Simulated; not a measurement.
Step 1 of the relaxation of Os vacancy + F interstitial in hcp Os, charge 0: positions (Å) and forces (eV/Å). These are PBE, PAW (plane waves to 420 eV) values and carry that method's errors. 4×4×4 shifted k-points, no spin polarisation. The relaxation began with Os on its host sites and F off centre in the vacancy. No random moves were made, and F starts almost on a mirror plane of the vacant hcp site. The cell's shape breaks this symmetry only weakly, so the relaxation may stay close to it. Other starts of this defect can end lower.

```
48
Lattice="8.2627 0.0000 0.0000 0.0000 9.5409 0.0000 0.0000 0.0000 8.6930" Properties=species:S:1:pos:R:3:forces:R:3 pbc="T T T"
Os     0.0000     3.1817     3.2599   -2.3384    2.0107    3.2418
Os     1.3771     0.7965     3.2599    0.6208   -2.9719    3.1351
Os     1.3771     3.9740     1.0866    0.3856    4.2024   -1.7104
Os     0.0000     1.5888     5.4331   -0.1058    0.0006    0.5686
Os     0.0000     3.1817     7.6064   -0.0190   -0.5945   -0.2412
Os     1.3771     0.7965     7.6064   -0.4688    0.2600   -0.2555
Os     1.3771     3.9740     5.4331   -0.1486   -0.0021    0.2105
Os     0.0000     6.3592     1.0866    0.0939   -0.0738    0.0393
Os     0.0000     7.9522     3.2599   -0.1527    0.1165   -0.0479
Os     1.3771     5.5669     3.2599    0.1000    0.3938    0.2183
Os     1.3771     8.7445     1.0866   -0.0959   -0.4518   -0.1651
Os     0.0000     6.3592     5.4331   -0.0301   -0.0163    0.0161
Os     0.0000     7.9522     7.6064   -0.0327    0.3728    0.2402
Os     1.3771     5.5669     7.6064    0.0416   -0.1664    0.1378
Os     1.3771     8.7445     5.4331    0.0777    0.1637   -0.1584
Os     2.7542     1.5888     1.0866    4.2415   -1.7494   -1.6954
Os     2.7542     3.1817     3.2599    1.9093    1.0837    1.6346
Os     4.1313     0.7965     3.2599    0.3884   -0.1518    0.2067
Os     4.1313     3.9740     1.0866    0.3352    0.1514    0.0507
Os     2.7542     1.5888     5.4331   -0.0806   -0.0943    0.1960
Os     2.7542     3.1817     7.6064   -0.2899   -0.1400   -0.4877
Os     4.1313     0.7965     7.6064   -0.1570    0.0070    0.2074
Os     4.1313     3.9740     5.4331   -0.0467   -0.1259    0.0754
Os     2.7542     6.3592     1.0866   -0.3399    0.0607    0.0139
Os     2.7542     7.9522     3.2599   -0.0659    0.0851    0.0443
Os     4.1313     5.5669     3.2599   -0.0323    0.0106    0.0282
Os     4.1313     8.7445     1.0866   -0.0454    0.2142   -0.0013
Os     2.7542     6.3592     5.4331   -0.0629    0.0776   -0.0085
Os     2.7542     7.9522     7.6064    0.0460   -0.0736   -0.0489
Os     4.1313     5.5669     7.6064    0.0428   -0.0263   -0.1097
Os     4.1313     8.7445     5.4331    0.0126    0.0965    0.0380
Os     5.5085     1.5888     1.0866   -0.2723    0.0192   -0.1000
Os     5.5085     3.1817     3.2599    0.0967   -0.2030   -0.0705
Os     6.8856     0.7965     3.2599    0.1603    0.1073    0.3621
Os     6.8856     3.9740     1.0866   -0.4496    0.0960   -0.1696
Os     5.5085     1.5888     5.4331    0.0987   -0.1138   -0.0930
Os     5.5085     3.1817     7.6064    0.2842   -0.1245    0.1853
Os     6.8856     0.7965     7.6064    0.4706    0.2511   -0.1140
Os     6.8856     3.9740     5.4331    0.1723    0.0134   -0.1988
Os     5.5085     6.3592     1.0866    0.4489    0.1442    0.0031
Os     5.5085     7.9522     3.2599   -0.0212   -0.0750   -0.0129
Os     6.8856     5.5669     3.2599    0.1613   -0.0859    0.0639
Os     6.8856     8.7445     1.0866    0.0954    0.0959   -0.0792
Os     5.5085     6.3592     5.4331    0.0715   -0.0067    0.0266
Os     5.5085     7.9522     7.6064   -0.0400   -0.0605   -0.0065
Os     6.8856     5.5669     7.6064   -0.0173    0.0459   -0.1212
Os     6.8856     8.7445     5.4331   -0.0475    0.1449   -0.1005
F      1.0328     2.1865     1.9016   -4.9975   -2.9192   -4.9492
```

The cell's energy here lies 3.30 eV above the relaxed end, reached after 9 steps.
